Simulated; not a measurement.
rock salt CaS, (001) cell, strained to YAs (held in plane at the lattice of YAs): strain +1.99 and +1.99 % in plane, -0.75 % along the normal after relaxing.

```xyz
4
Lattice="4.1192 0.0000 0.0000 0.0000 4.1192 0.0000 0.0000 0.0000 5.6691" Properties=species:S:1:pos:R:3 pbc="T T T"
Ca     0.0000     0.0000     0.0000
S      2.0596     2.0596     0.0000
Ca     2.0596     2.0596     2.8345
S      0.0000     0.0000     2.8345
```

Levels used, each named beside its values: PBE (plane waves to 420 eV, PAW); HSE06 (plane waves to 420 eV, PAW). Geometries and values that name no level are of the first. Spin–orbit coupling is left out; PBE gaps are too small against experiment. Its k-point mesh 8×8×6, Fermi–Dirac width 0.01 eV. HSE06 ran on meshes of its own (5×5×4); its edges and gaps are taken over the mesh and over extra points off it, mostly where PBE has its edges.

All levels ran on one geometry.

```json
[
 {"level": "PBE", "mesh": "8×8×6", "gap (eV)": "2.43", "valence edge over the mean potential (eV)": "2.45", "conduction edge (eV)": "4.88"},
 {"level": "HSE06", "mesh": "5×5×4", "gap (eV)": "3.49", "valence edge over the mean potential (eV)": "1.81", "conduction edge (eV)": "5.30"}
]
```
